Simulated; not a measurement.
Level of theory: PBE (plane waves to 420 eV, PAW).

Host crystal: rock-salt TaC, a metal or without a clear band gap (PBE).

Plane-averaged electrostatic potential energy along the normal, in eV from the Fermi level, for Y on the 1x1 (100) surface of rock-salt TaC (cut with top plane C + Ta), one in a 2x2 cell, started at the site 'bridge C-Ta (span 2.2 Å)':

(z (Å), V (eV)): (5.20, 3.61); (5.49, 3.61); (5.78, 3.60); (6.07, 3.60); (6.36, 3.60); (6.64, 3.59); (6.93, 3.56); (7.22, 3.52); (7.51, 3.42); (7.80, 3.21); (8.09, 2.76); (8.38, 1.79); (8.67, -0.32); (8.96, -5.11); (9.24, -13.60); (9.53, -21.44); (9.82, -21.94); (10.11, -15.46); (10.40, -8.46); (10.69, -4.18); (10.98, -4.00); (11.27, -8.98); (11.56, -17.82); (11.84, -23.67); (12.13, -20.74); (12.42, -12.61); (12.71, -6.42); (13.00, -3.91); (13.29, -6.06); (13.58, -12.04); (13.87, -20.30); (14.16, -23.68); (14.44, -18.22); (14.73, -9.36); (15.02, -4.10); (15.31, -3.81); (15.60, -7.83); (15.89, -14.93); (16.18, -21.88); (16.47, -21.87); (16.76, -14.16); (17.04, -5.55); (17.33, -0.72); (17.62, 0.96); (17.91, 0.69); (18.20, -0.47); (18.49, -1.38); (18.78, -1.57); (19.07, -0.96); (19.36, 0.21); (19.64, 1.21); (19.93, 1.69); (20.22, 1.97); (20.51, 2.14); (20.80, 2.25); (21.09, 2.32); (21.38, 2.37); (21.67, 2.40); (21.96, 2.41); (22.24, 2.42); (22.53, 2.43); (22.82, 2.43); (23.11, 2.44)

Slab: 33 atoms, 6.8 Å thick at the start under the adsorbate (thin: gaps and levels are the slab's own); k 5x5x1, smearing 0.1 eV, dipole-corrected; 16 atoms held, the rest relaxed; symmetry of the start imposed; no spin, no spin-orbit, no U, no dispersion correction. At the end it is bonded to C + 4 Ta. In PBE it is, or lies within 0.03 eV of, the lowest of the starts that converged.

Problem. The surface cell has an area of 40.06 Å². What dipole along the normal does the step between the two vacuum levels imply?

Solution. the top vacuum level lies 1.17 eV below the bottom one; p = −ε₀ A ΔV (ε₀ = 0.005526 e/(V·Å)) gives 0.26 e·Å a cell.
